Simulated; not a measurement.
Start of a relaxation of a one-dimensional BaO body, 8 atoms a period:

```xyz
8
Lattice="14.0000 0.0000 0.0000 0.0000 14.0000 0.0000 0.0000 0.0000 5.2800" Properties=species:S:1:pos:R:3 pbc="T T T"
Ba     5.6800     5.6800     0.0000
O      5.6800     5.6800     2.6400
O      5.6800     8.3200     0.0000
Ba     5.6800     8.3200     2.6400
O      8.3200     5.6800     0.0000
Ba     8.3200     5.6800     2.6400
Ba     8.3200     8.3200     0.0000
O      8.3200     8.3200     2.6400
```

All values below come from PBE (plane waves to 420 eV, PAW). Mesh 1×1×58. No spin polarisation. Periodic along z alone, with about 11 Å of vacuum beside it. A hypothetical model. Fermi–Dirac width 0.02 eV. Atoms and the period are free.

What does it relax into, and how much energy is released?

The free energy falls by 0.764 eV a period.

```xyz
8
Lattice="14.0000 0.0000 0.0000 0.0000 14.0000 0.0000 0.0000 0.0000 5.2296" Properties=species:S:1:pos:R:3 pbc="T T T"
Ba     5.6466     5.6466     0.0000
O      5.8707     5.8707     2.6148
O      5.8707     8.1293     0.0000
Ba     5.6466     8.3534     2.6148
O      8.1293     5.8707     0.0000
Ba     8.3534     5.6466     2.6148
Ba     8.3534     8.3534     0.0000
O      8.1293     8.1293     2.6148
```
